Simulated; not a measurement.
## AlN: response to strain

Take AlN in the zinc blende structure (space group F-43m, No. 216; a = 4.342 Å) as the base. Axes: x, y, z lie along the cube axes.

Strains are applied to the cell and any free atomic positions relax.

All numbers come from LDA, PAW, 420 eV (spin-orbit coupling left out).

Candidates:
(a) uniaxial strain ε_zz = +2.00 %
(b) uniaxial strain ε_zz = −0.50 %
(c) uniaxial strain ε_zz = +3.00 %
(d) uniaxial strain ε_zz = −1.50 %
(e) uniaxial strain ε_zz = −2.50 %

Notes on the quantities. energy relative to the base: free energy F.

### Question
Order them by energy relative to the base, lowest first.

### Answer
(b) uniaxial strain ε_zz = −0.50 % (+0.2 meV/atom), (d) uniaxial strain ε_zz = −1.50 % (+2.2 meV/atom), (a) uniaxial strain ε_zz = +2.00 % (+3.8 meV/atom), (e) uniaxial strain ε_zz = −2.50 % (+6.0 meV/atom), (c) uniaxial strain ε_zz = +3.00 % (+8.5 meV/atom)

No phonon test of stability was made. This is not the structure that AlN has at room temperature and ambient pressure.
